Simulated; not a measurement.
We consider antifluorite K2O, described by PBEsol (plane waves, PAW).

Run with plane-wave cutoff 520 eV, 10×10×10 k mesh, Fermi–Dirac smearing 0.01 eV, scalar-relativistic PAW data made under PBE.

Cell (relaxed at this level):

```xyz
3
Lattice="0.0000 3.1676 3.1676 3.1676 0.0000 3.1676 3.1676 3.1676 0.0000" Properties=species:S:1:pos:R:3 pbc="T T T"
K      1.5838     1.5838     1.5838
K      4.7514     4.7514     4.7514
O      0.0000     0.0000     0.0000
```

### Question
Estimate the bulk modulus, band gap, smallest direct gap on the k points sampled and pressure derivative B′ of the bulk modulus that the calculation returns.

### Answer

bulk modulus: 30.9 GPa
band gap: 1.87 eV (indirect)
smallest direct gap on the k points sampled: 2.42 eV
pressure derivative B′ of the bulk modulus: 4.5

Computed values are for the static lattice.

Cost on a shared machine: very roughly 40 core-seconds.

The program is an electronic-structure code.
